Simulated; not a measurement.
**Element substitutions in TaS2**

The parent structure is TaS₂ in the CdI2 type structure (space group P-3m1, No. 164; a = 3.275 Å, c = 5.588 Å; layered, stacked along the Cartesian z axis).

Each row replaces one element on all its sites; cell and atoms are relaxed.

The values are results of PBEsol-D3(BJ), PAW, 420 eV (scalar-relativistic without spin-orbit coupling), earlier PAW set, not measurements.

| change | band gap | shortest interatomic distance |
|---|---|---|
| base | zero | 2.445 Å |
| Ta → Hf | 0.45 eV | 2.516 Å |
| S → Si | zero | 2.555 Å |
| S → Se | zero | 2.568 Å |
| S → P | zero | 2.479 Å |

With Hf present, leaving out spin-orbit coupling can change the band edges. Stability against distortions was not tested. TaS2 and TaSe2 in this form are known to develop charge-density waves, which the three-atom cell cannot hold, so their zero gaps are those of the undistorted structures. As relaxed here, TaSi2 and TaP2 are hypothetical phases, not in the database extracts checked. TaSe2 in this form has been made. The final runs are not spin-polarised. An odd electron count without spin: TaS2, TaSi2, TaSe2 and TaP2. The shortest distance is the metal–anion bond in TaS2, HfS2 and TaSe2, but Si–Si in TaSi2 and P–P in TaP2, across what was the gap between layers. These two are thus no longer layered like the parent, though the space group is kept in TaSi2 and TaP2. In TaSi2 the D3 term's C6 switches between coordination references near the relaxed geometry, which can add small steps to energies.
